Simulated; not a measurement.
Band offsets of GaP less AlAs at a (110) junction, both in the zinc blende type on the lattice of GaP, plain interfaces, from a 7/7 superlattice relaxed at PBE. Every level ran on that geometry; hybrids on coarser meshes.

Levels used, each named beside its values: PBE (plane waves to 420 eV, PAW); HSE06 (plane waves to 420 eV, PAW). Geometries and values that name no level are of the first. No spin–orbit coupling; PBE gaps are too small against experiment. Its k-point mesh 6×5×1, Fermi–Dirac width 0.01 eV. HSE06 ran on meshes of its own (5×4×5, 4×3×1); its edges and gaps are taken over the mesh and over extra points off it, mostly where PBE has its edges.

| level | valence offset (eV) | conduction offset (eV) | alignment |
|---|---|---|---|
| PBE | -0.22 | +0.52 | type I |
| HSE06 edges, PBE line-up | … | … | … |
| HSE06 | … | … | – |

Problem. Fill in the missing entries.

Solution. 
- HSE06 edges, PBE line-up, valence offset (eV): -0.21
- HSE06 edges, PBE line-up, conduction offset (eV): +0.66
- HSE06 edges, PBE line-up, alignment: type I
- HSE06, valence offset (eV): -0.24
- HSE06, conduction offset (eV): +0.63

Against the last row, PBE's valence offset differs by +0.02 eV and its conduction offset by -0.11 eV (PBE less that row).
